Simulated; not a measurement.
A periodic model of molten Si₂₂O₂₂C₁₁N₁₁H₈: The frame is taken from the liquid, at a set temperature of 3100 K (mean kinetic temperature of the stretch 3030 K), run with the CHGNet potential and a short-range wall. O and N atoms were pushed apart under 1.9 Å during the dynamics, to hinder bonds among them. The volume is set by the preparation, not predicted. It is a model cell: composition and starting density were chosen by hand, and all elements were melted together. Levels lie close to the Fermi energy in this frame, and no moments were tried. The stretch lasted under a few ps.

```yaml
crystal:
  lattice:
    - [9.84473, 0.00000, 0.00000]
    - [0.00000, 9.84473, 0.00000]
    - [0.00000, 0.00000, 9.84473]
  atoms:
    - { symbol: Si, position: [0.03511, 0.33880, 0.30980] }
    - { symbol: Si, position: [0.49837, 0.94815, 0.60589] }
    - { symbol: Si, position: [0.66308, 0.83950, 0.81858] }
    - { symbol: Si, position: [0.03197, 0.37835, 0.88581] }
    - { symbol: Si, position: [0.19661, 0.46353, 0.21454] }
    - { symbol: Si, position: [0.12065, 0.93782, 0.98664] }
    - { symbol: Si, position: [0.24630, 0.69110, 0.18643] }
    - { symbol: Si, position: [0.16892, 0.04487, 0.62649] }
    - { symbol: Si, position: [0.68588, 0.36202, 0.71038] }
    - { symbol: Si, position: [0.33362, 0.99024, 0.24143] }
    - { symbol: Si, position: [0.44314, 0.46187, 0.92386] }
    - { symbol: Si, position: [0.41863, 0.54628, 0.38421] }
    - { symbol: Si, position: [0.46963, 0.14493, 0.89132] }
    - { symbol: Si, position: [0.72833, 0.54305, 0.96111] }
    - { symbol: Si, position: [0.93922, 0.72091, 0.08761] }
    - { symbol: Si, position: [0.24400, 0.24720, 0.00168] }
    - { symbol: Si, position: [0.76419, 0.22043, 0.33587] }
    - { symbol: Si, position: [0.12278, 0.37673, 0.65019] }
    - { symbol: Si, position: [0.79942, 0.96081, 0.56908] }
    - { symbol: Si, position: [0.79737, 0.17468, 0.77304] }
    - { symbol: Si, position: [0.56670, 0.11970, 0.14839] }
    - { symbol: Si, position: [0.85479, 0.72111, 0.74789] }
    - { symbol: O, position: [0.86812, 0.33162, 0.35467] }
    - { symbol: O, position: [0.24576, 0.87013, 0.13768] }
    - { symbol: O, position: [0.28464, 0.63942, 0.33720] }
    - { symbol: O, position: [0.23239, 0.98615, 0.86990] }
    - { symbol: O, position: [0.66608, 0.67384, 0.04812] }
    - { symbol: O, position: [0.71332, 0.19111, 0.19098] }
    - { symbol: O, position: [0.49412, 0.07496, 0.74747] }
    - { symbol: O, position: [0.69732, 0.43725, 0.15052] }
    - { symbol: O, position: [0.12397, 0.47602, 0.77429] }
    - { symbol: O, position: [0.84268, 0.03580, 0.98477] }
    - { symbol: O, position: [0.68475, 0.67522, 0.77952] }
    - { symbol: O, position: [0.88389, 0.43851, 0.96073] }
    - { symbol: O, position: [0.88653, 0.05283, 0.70050] }
    - { symbol: O, position: [0.51240, 0.96296, 0.20387] }
    - { symbol: O, position: [0.10064, 0.67131, 0.10966] }
    - { symbol: O, position: [0.94579, 0.26096, 0.79250] }
    - { symbol: O, position: [0.30313, 0.12017, 0.16150] }
    - { symbol: O, position: [0.48009, 0.18946, 0.38640] }
    - { symbol: O, position: [0.89975, 0.53017, 0.50540] }
    - { symbol: O, position: [0.79354, 0.10890, 0.44515] }
    - { symbol: O, position: [0.24245, 0.22551, 0.62866] }
    - { symbol: O, position: [0.09846, 0.45541, 0.41052] }
    - { symbol: C, position: [0.12312, 0.37235, 0.06040] }
    - { symbol: C, position: [0.95621, 0.03615, 0.06635] }
    - { symbol: C, position: [0.04964, 0.75794, 0.85334] }
    - { symbol: C, position: [0.36089, 0.70790, 0.78039] }
    - { symbol: C, position: [0.97245, 0.89780, 0.27499] }
    - { symbol: C, position: [0.52500, 0.44835, 0.50645] }
    - { symbol: C, position: [0.28883, 0.93154, 0.41774] }
    - { symbol: C, position: [0.58992, 0.46635, 0.19367] }
    - { symbol: C, position: [0.84574, 0.54399, 0.61260] }
    - { symbol: C, position: [0.96986, 0.86042, 0.41684] }
    - { symbol: C, position: [0.01092, 0.03645, 0.21221] }
    - { symbol: N, position: [0.92565, 0.77476, 0.92137] }
    - { symbol: N, position: [0.41348, 0.44666, 0.54324] }
    - { symbol: N, position: [0.86440, 0.81847, 0.47277] }
    - { symbol: N, position: [0.37207, 0.31320, 0.85298] }
    - { symbol: N, position: [0.05866, 0.77079, 0.73317] }
    - { symbol: N, position: [0.31856, 0.99596, 0.52497] }
    - { symbol: N, position: [0.37909, 0.79885, 0.68916] }
    - { symbol: N, position: [0.62810, 0.43023, 0.87025] }
    - { symbol: N, position: [0.05019, 0.14411, 0.29086] }
    - { symbol: N, position: [0.65206, 0.89310, 0.61633] }
    - { symbol: N, position: [0.38215, 0.59000, 0.83738] }
    - { symbol: H, position: [0.38367, 0.17137, 0.35653] }
    - { symbol: H, position: [0.14506, 0.12607, 0.28467] }
    - { symbol: H, position: [0.88082, 0.86204, 0.26924] }
    - { symbol: H, position: [0.52877, 0.09708, 0.39895] }
    - { symbol: H, position: [0.32541, 0.35998, 0.24707] }
    - { symbol: H, position: [0.23201, 0.84198, 0.47814] }
    - { symbol: H, position: [0.52192, 0.65878, 0.38069] }
    - { symbol: H, position: [0.49515, 0.45978, 0.04911] }
```

All values below come from PBE, scalar-relativistic without spin-orbit coupling (plane waves to 420 eV, PAW). Sampling: the zone centre alone; Fermi-Dirac width 0.1 eV; no spin polarisation, though the count of electrons is odd. One k-point is coarse where levels lie close to the Fermi energy, as here: forces can move by some tenths of an eV/Å on a denser mesh.

Question: What static pressure (without the ions' kinetic part) does the frame have on this sampling and cutoff?

Answer: 1.49 GPa

Question: List the forces that the calculation returns.

Answer: 
```tsv
atom	Fx	Fy	Fz
Si1	-2.22	-2.28	0.78
Si2	-5.62	1.54	3.68
Si3	-1.09	1.44	0.66
Si4	-2.80	1.09	3.61
Si5	1.60	-1.26	-2.15
Si6	1.70	0.12	-1.38
Si7	0.23	0.84	-3.53
Si8	1.44	2.30	0.62
Si9	-1.15	2.97	-0.75
Si10	1.60	-5.67	-0.55
Si11	1.00	-1.68	-5.42
Si12	1.47	1.34	-1.06
Si13	-1.15	1.28	-0.11
Si14	0.52	-0.06	-0.21
Si15	-1.18	-0.50	2.07
Si16	1.11	-1.04	-1.10
Si17	-0.45	-2.03	2.48
Si18	2.23	-4.10	-4.99
Si19	1.68	0.86	0.03
Si20	1.98	-1.27	2.06
Si21	-1.88	-0.43	-1.69
Si22	0.83	-0.49	-1.61
O23	2.93	3.34	-0.78
O24	1.00	-0.52	1.20
O25	-0.17	1.07	3.14
O26	-1.35	0.61	1.32
O27	1.32	-2.01	-1.60
O28	-0.29	-1.61	-1.62
O29	0.02	-1.47	-2.30
O30	-0.99	0.54	1.12
O31	-0.93	0.16	2.77
O32	3.64	0.89	3.03
O33	0.73	-0.82	0.05
O34	-0.74	2.78	-0.74
O35	-2.11	-2.19	-3.29
O36	-0.86	1.50	0.72
O37	-1.04	0.18	-0.11
O38	2.22	1.47	0.75
O39	-1.21	4.07	-1.47
O40	0.89	-1.46	-0.29
O41	-1.93	1.10	2.07
O42	-0.95	-3.10	2.14
O43	-3.51	0.03	0.40
O44	1.38	-1.72	-0.74
C45	0.64	-0.91	-1.35
C46	-0.80	-1.02	-1.53
C47	-0.33	2.98	4.05
C48	3.65	-1.23	-2.29
C49	6.15	3.97	0.84
C50	7.42	-1.74	-0.28
C51	-2.43	-3.19	-1.99
C52	0.52	-0.43	0.14
C53	0.60	-0.57	-0.14
C54	0.74	1.04	-2.04
C55	-4.65	-2.56	-0.82
N56	0.19	-2.66	-1.71
N57	-7.04	0.74	1.70
N58	0.24	1.15	2.58
N59	-0.20	-1.66	3.68
N60	0.02	-1.07	-4.14
N61	4.27	3.27	3.84
N62	0.12	-2.14	2.87
N63	-0.90	0.00	-0.15
N64	-1.87	2.36	0.65
N65	0.74	-0.18	0.02
N66	-2.01	5.46	-1.54
H67	1.06	0.41	0.63
H68	3.97	0.25	0.76
H69	-5.60	-1.30	-2.30
H70	-1.50	1.53	0.15
H71	-0.55	1.22	0.41
H72	-0.18	0.21	-3.22
H73	-0.25	-0.06	-0.07
H74	0.11	0.33	4.03
```
(forces in eV/Å)
